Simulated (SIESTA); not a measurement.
# Converging the cutoff of the real-space grid: Br (Cm, 4 atoms in the cell)

```
CELL_PARAMETERS angstrom
      2.23328    -3.32499     0.00000
      2.23328     3.32499     0.00000
      0.00000     0.00000     8.69384
ATOMIC_POSITIONS crystal
  Br 0.86100 0.86100 0.89475
  Br 0.63900 0.63900 0.38900
  Br 0.36100 0.36100 0.61100
  Br 0.13900 0.13900 0.11100
```

Method: GGA PBE, numerical atomic orbitals DZP, PseudoDojo PBE standard norm-conserving potentials (rewritten from UPF to PSML) (SIESTA).

Base settings: XC.functional = GGA; XC.authors = PBE; potentials = PseudoDojo PBE standard; PAO.BasisSize = DZP; PAO.EnergyShift = 0.01 Ry; MeshCutoff = 300 Ry; kgrid.MonkhorstPack = 3 3 1; OccupationFunction = FD; ElectronicTemperature = 20 meV; MaxSCFIterations = 150.

The second cell is the first with its lattice scaled by 0.98.

The mesh stays at the base's, so the ladder's end is converged at best in this setting alone.

Only quantities that move along the ladder and can be compared are tabulated; the gap is left out on so coarse a mesh.

The starting cell has typed, rounded lattice constants, without a prior relaxation at this level. Its lattice was rescaled by up to half a per cent. One atom was moved a little off its site on purpose. Values carry the incompleteness of an atom-centred basis. In the base run, forces exceed 1 eV/Å. The mesh is very coarse (it stands for a supercell whose shortest vector is 9 Å): a converged loop gives no converged values here.

| MeshCutoff | free energy less the last step's (meV/atom) | energy of the compressed cell less the first (meV/atom) |
|---|---|---|
| 105 Ry (107 Ry used) | -0.79 | 15.99 |
| 120 Ry (132 Ry used) | -0.30 | 15.63 |
| 180 Ry (181 Ry used) | -0.23 | 15.91 |
| 240 Ry (261 Ry used) | -0.07 | 15.87 |
| 270 Ry (296 Ry used) | -0.05 | 15.87 |
| 300 Ry (322 Ry used) | -0.04 | 15.88 |
| 330 Ry (337 Ry used) | -0.02 | 15.87 |
| 360 Ry (366 Ry used) | -0.02 | 15.89 |
| 405 Ry (427 Ry used) | -0.02 | 15.89 |
| 525 Ry (527 Ry used) | -0.01 | 15.89 |
| 720 Ry (724 Ry used) | 0.00 | 15.88 |

Coarsest MeshCutoff that holds the free energy within 0.5 meV/atom of the last step, with all finer ones: 120 Ry (132 Ry used); the step before is off by 0.79 meV/atom.

Coarsest MeshCutoff that holds the energy of the compressed cell less the first within 0.2 meV/atom of the last step, with all finer ones: 180 Ry (181 Ry used); the step before is off by 0.26 meV/atom.

Left out of this page: 2 runs of the series outside the window shown, repeating another row's setting, or not comparable.
